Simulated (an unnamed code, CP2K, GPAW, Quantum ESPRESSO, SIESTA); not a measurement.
KCrCl3 (P4mm, 5 atoms in the cell) computed with different codes at matched settings

Self-consistent single point.

```
KCrCl3
1.0
    4.97792     0.00000     0.00000
    0.00000     4.97792     0.00000
    0.00000     0.00000     4.97062
K Cr Cl
1 1 3
Direct
  0.00000   0.00000   0.99676
  0.50000   0.50000   0.48507
  0.50000   0.00000   0.48536
  0.00000   0.50000   0.48536
  0.50000   0.50000   0.98504
```
Moments meant for the start (each program seeds them in its own way; μB, in the order of the atoms K Cr Cl Cl Cl): 0.0 3.0 0.0 0.0 0.0.

Shared settings, as the unnamed code writes them: kpoints.mp_grid.grid = 5 5 5; scf.occupations.method = fermi_dirac; scf.occupations.width = 0.01 Ry. Potentials and cutoffs stand in the table.

| code | model | pressure (GPa) | largest force (eV/Å) | size of the net moment (μB/atom) | cutoff |
|---|---|---|---|---|---|
| unnamed code | LDA (PW92), PAW files made with PBE | -4.39 | 0.009 | 0.80 | default |
| SIESTA | LDA PW92, numerical atomic orbitals TZP, PseudoDojo LDA standard norm-conserving potentials (rewritten from UPF to PSML) | -5.58 | 0.022 | 0.80 | grid 300 Ry |
| GPAW | LDA (Perdew-Wang 92), GPAW PAW datasets LDA (gpaw-data 1.0.1) | -4.42 | 0.010 | 0.80 | 800 eV |
| Quantum ESPRESSO | LDA (PZ), GBRV 1.5 ultrasoft (LDA) pseudopotentials | -4.40 | 0.009 | 0.80 | 50 Ry |
| CP2K | LDA (Pade form), GPW, DZVP-MOLOPT-SR-GTH basis, GTH-PADE potentials (GTH_POTENTIALS) | -4.34 | 0.010 | 0.80 | grid 600 Ry |

On the unnamed code's run: with one magnetic atom in the cell only a parallel order is possible.

The spread over the programs that give each value: pressure within 1.24 GPa; largest force within 0.013 eV/Å; size of the net moment within 0.00 μB/atom.

SIESTA and CP2K use small atom-centred bases, whose incompleteness enters pressures, forces and empty levels differently from a plane-wave cutoff. The unnamed code's pressure is given at a fixed set of plane waves, as the other plane-wave codes print theirs. The same LDA comes in different parametrisations, which differ slightly. In the pressure, SIESTA (by 1.18) lies more than 1 GPa from the median of the plane-wave programs.

The starting cell comes from a database of computed structures (which also holds hypothetical and non-ambient phases and stackings), without a prior relaxation at this level.

Keys are those of the unnamed code.
